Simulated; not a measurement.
System: SiF₄ (I-43m, No. 217, 5 atoms in the cell). Method: PBE0 (plane waves, PAW).

Numerical settings: plane-wave cutoff 460 eV, 6×6×6 k mesh, Fermi–Dirac smearing 0.01 eV, scalar-relativistic PAW data made under PBE.

Cell (relaxed at this level):

```yaml
crystal:
  lattice:
    - [-2.84756, 2.84756, 2.84756]
    - [2.84756, -2.84756, 2.84756]
    - [2.84756, 2.84756, -2.84756]
  atoms:
    - { symbol: Si, position: [0.00000, 0.00000, 0.00000] }
    - { symbol: F, position: [0.68399, 0.68399, 0.68399] }
    - { symbol: F, position: [0.00000, 0.00000, 0.31601] }
    - { symbol: F, position: [0.00000, 0.31601, 0.00000] }
    - { symbol: F, position: [0.31601, 0.00000, 0.00000] }
```

**Question.** Predict the band gap and smallest direct gap on the k points sampled.

**Answer.** 
band gap: 11.05 eV (on the SCF k mesh) (indirect)
smallest direct gap on the k points sampled: 11.43 eV

Note: the relaxation could not lower the start's symmetry, so the cell can be a saddle point above a distorted one.

Computed values are for the static lattice.

Cost on a shared machine: roughly 12 core-minutes.
